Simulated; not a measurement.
# S on the 1x1 (0001) surface of hexagonal WC (cut with top plane W), one in a 1x1 cell, started at the site 'over C at depth 1.4 Å'

Host crystal: hexagonal WC, a metal or without a clear band gap (PBE).

All values below come from PBE (plane waves to 420 eV, PAW).

Set-up: 8 atoms, 8.4 Å thick at the start under the adsorbate (thin: gaps and levels are the slab's own); mesh 12x12x1; 0.1 eV smearing; dipole correction on; 3 atoms held, the rest relaxed; start symmetry kept, larger cells not searched; no spin, no spin-orbit, no U, no dispersion correction. At the end it is bonded to 3 W. In PBE it is, or lies within 0.03 eV of, the lowest of the starts that converged.

```json
{
  "adsorption energy against ⅛ S8(g)": "-57.1 kcal/mol",
  "work_function_of_the_top_face": "4.93 eV",
  "change_of_the_work_function": "0.029 eV",
  "change_of_the_step_from_the_bottom_to_the_top_vacuum_level_against_the_clean_slab": "-0.007 eV",
  "energy_released_by_relaxation": "1.42 eV",
  "height of the binding atom over the mean of the host atoms within 0.3 Å of the top one": "1.672 Å",
  "nearest_host_atoms_of_the_binding_atom": "W at 2.38 Å, C at 3.09 Å, W at 4.81 Å",
  "largest_move_of_a_host_atom": "0.03 Å",
  "cost": "about 40 core-seconds (a rough figure)"
}
```

A negative adsorption energy means that the adsorbate is more stable on the surface than in its reference.
